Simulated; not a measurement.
An input (PBE (PAW; 420 eV plane waves; spin-orbit coupling left out), earlier PAW set):

Input:
```yaml
crystal:
  lattice:
    - [-1.7866715595, 1.7866715595, 1.7866715595]
    - [1.7866715595, -1.7866715595, 1.7866715595]
    - [1.7866715595, 1.7866715595, -1.7866715595]
  atoms:
    - { symbol: Zr, position: [0, 0, 0] }
basis: { ecutwfc: 420, ecutrho_ratio: 4, xc_grid: 2, fft_grid_basis: typed }
kpoints: { mp_grid: { grid: [18, 18, 18] } }
hamiltonian:
  xc: pbe
  dispersion: none
  pseudopotentials: { paw: { folder: ./paw }, kind: paw }
scf: { occupations: { method: fermi_dirac, width: 0.05 }, convergence: { dr2_threshold: 0.0000000001 } }
output: { forces: true, stress: true }
checkpoint: { write: state.ck, write_every: 1000 }
```

Q: Which symmetry and how many k-points will the program report, and about how many plane waves at Γ?

A: Space group Im-3m (ITA 229) with 48 operations, k-points 195 of 5832, and 429 plane waves at Γ.

Whether these cells are dynamically stable was not tested. The final runs are not spin-polarised. The cell was made from Mo by this change: Mo → Zr; the result is a model cell. This is not the structure that Zr has at room temperature and ambient pressure.
